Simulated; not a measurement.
DFT, PBE, plane waves, the program's default PAW files: fcc Cu, atoms displaced, 4 atoms. Basis and mesh were picked for this test and aren't claimed converged.

```json
{
 "cell": "3.62, 3.62, 3.62 Å; 90, 90, 90°",
 "distance_to_the_nearest_atom": "2.51 to 2.53 Å",
 "task": "single point",
 "k mesh": "10×10×10",
 "hamiltonian.xc": "pbe",
 "kind_of_files": "paw",
 "scf.occupations.method": "fermi_dirac",
 "scf.occupations.width": "0.1 eV",
 "output.forces": "true",
 "memory maximum (--max-ram)": "200GiB",
 "k-point pools (--kpoint-pools)": "1",
 "eigensolver slots (--slots)": "4",
 "accuracy": "medium (default)",
 "basis.precision": "auto (default)",
 "basis.xc_grid": "2 (default)",
 "scf.eigensolver.kind": "auto (default)",
 "scf.mixing.algorithm": "auto (default)",
 "scf.mixing.preconditioner": "auto (default)",
 "scf.convergence.dr2_threshold": "1e-07 (default)",
 "scf.lower_state_search": "light (default)",
 "k-points after symmetry": "504",
 "bands_at_the_start": "43",
 "electrons": "76",
 "plane waves at Γ": "925",
 "cutoff (eV)": "420",
 "FFT grid": "25×25×25",
 "symmetry_operations": "1"
}
```

Hardware: Arm Neoverse V2, 96 cores on 1 socket, no SMT, 1 L3 cache group; 94 cores' worth of CPU time may be used.

Run on 88 threads, it takes 5.3 s from launch to exit:

```bash
OMP_NUM_THREADS=88 DFT_TIMINGS=1 dft run --backend cpu --threads 88 --kpoint-pools 1 --slots 4 --max-ram 200GiB --events-out run.ndjson --runs-dir run.runs --progress --plain run.yaml
```

From its output:

```
precision: basis.precision auto
Crystal: 4 atoms, lattice volume = 47.242 Å³
Basis set: ecut = 420 eV, 925 PW (Γ), exchange–correlation on 50×50×50 points (8 copies of the dense FFT grid, shifted against one another)
Bands: 43, of which v1, the nominal top of the filled ones, is band 38 counted from 1 (37 counted from 0)
Symmetry: 1 space group operations
k-points: 504 of 1000 (time reversal used)
Initial density: superposition of atomic densities (neutral atoms: chi_scale 0, normalization atom), corrected by the library's trained network
Initial wavefunctions: pseudopotential atomic-orbital guess
Eigensolver: davidson (4 slots)
Real-arithmetic eigensolve: used at k-points that are their own negatives
Memory: 3.47 GiB modelled of 181.82 GiB budget (scf loop, 2 %)
Memory: 3.01 GiB modelled of 181.82 GiB budget (cold-start seed, 2 %)
Memory: 3.21 GiB modelled of 181.82 GiB budget (energy derivatives, 2 %)
all-band conjugate gradients solve this SCF's bands
preconditioner: auto → Kerker
...
── phase timings ───────────────────────
phase                  total
diag                  4.069s
complement_search     0.410s
density               0.202s
forces                0.141s
potential             0.016s
mixing                0.014s
fermi                 0.011s
energy                0.004s
xc_out                0.002s
energy_assemble       0.001s
paw_out               0.001s
hubbard               0.000s
efg                   0.000s
work_function         0.000s
charged_cell          0.000s
Σ                     4.870s
```

Wall times, medians of two to five repeats, each run alone on the node (launch to exit). Unless noted, each process is bound to its own block of adjacent cores. Build: release build for Arm (Neoverse V2), one process with threads. Other compilers and libraries give other times. Scratch files lie in a memory file system.

**Question.** What holds this run back, and which change relieves it on the same cores with the result kept within 1.0 meV/atom in energy, 10 meV/Å in forces (largest component)?

**Answer.** The largest part is band solves (diag), 76 % of the time. The iterations made 284791 applications of H to a band, on 504 k-points in 4 slots. One change that relieves it (others may too): going from --kpoint-pools 1, --slots 4 to --kpoint-pools auto (default), --slots auto (default), one of the fastest of the measured ones that keep the result: 5.3 s to 1.6 s (3.4× as fast). The largest move is in band solves (diag): 4.1 s to 0.87 s. The band solves carry the change: the iterations make 284791 against 284791 applications of H to a band, at 0.014 against 0.003 ms of diag time each. As resolved by the program: eigensolver slots 4 against 88. These two results differ by: energy equal as printed, forces (largest component) equal as printed. Others tried: --kpoint-pools 1, --slots 48 (1.6 s); --kpoint-pools 1, --slots 24 (1.9 s); --kpoint-pools 1, --slots 12 (2.8 s); --kpoint-pools 1, --slots 1 (29 s).

Keys are those of the program.
